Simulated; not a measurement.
## CdSe under a change: biaxial strain −0.83 %, plane normal [111], relaxed out of plane

Base system: CdSe in the zinc blende structure (space group F-43m, No. 216; a = 6.007 Å). Axes: x, y, z lie along the cube axes.

Perturbation: biaxial strain −0.83 %, plane normal [111], relaxed out of plane (Cartesian); in-plane vectors clamped, the third vector and the atoms free.

Level of theory: LDA (PAW; 420 eV plane waves; spin-orbit coupling left out). k-mesh 10×10×10 (Γ-centred); smearing 0.05 eV (Fermi–Dirac).

The volume per atom decreases by 0.24 Å³ (27.10 Å³ → 26.86 Å³) and the space group becomes R3m (No. 160) (base: F-43m (No. 216)). The shortest interatomic distance falls by 0.008 Å (2.601 Å → 2.593 Å) and the energy rises by 1.1 meV/atom. The pressure (mean of the normal stresses, compression positive) goes from zero to 0.52 GPa and the band gap shrinks by 0.010 eV, from 0.41 eV to 0.39 eV. The gap character remains direct at Γ and the electron mass changes from 0.041 mₑ (at Γ) to 0.044 mₑ out of plane, 0.041 mₑ in plane (at Γ). The valence-band top at Γ (three highest levels, from the VBM) becomes 0.00, 0.00, -0.08 eV (base: 0.00, 0.00, 0.00 eV) and the out-of-plane strain is +0.79 %. The ratio −ε⊥/ε∥ amounts to 0.95 and the mean in-plane stress (compression positive) is +0.8 GPa.

Final structure (turned so that z lies along the plane normal):

```
CdSe
1.0
    4.21267     0.00000     0.00000
    2.10633     3.64828     0.00000
    2.10633    -1.21609     3.49574
Cd Se
1 1
Direct
  0.99764   0.00118   0.00354
  0.50236   0.24882   0.74646
```

Effective masses come from finite differences of ±0.01 Å⁻¹. Stability against distortions was not tested. k-point labels follow each cell's own Brillouin zone.
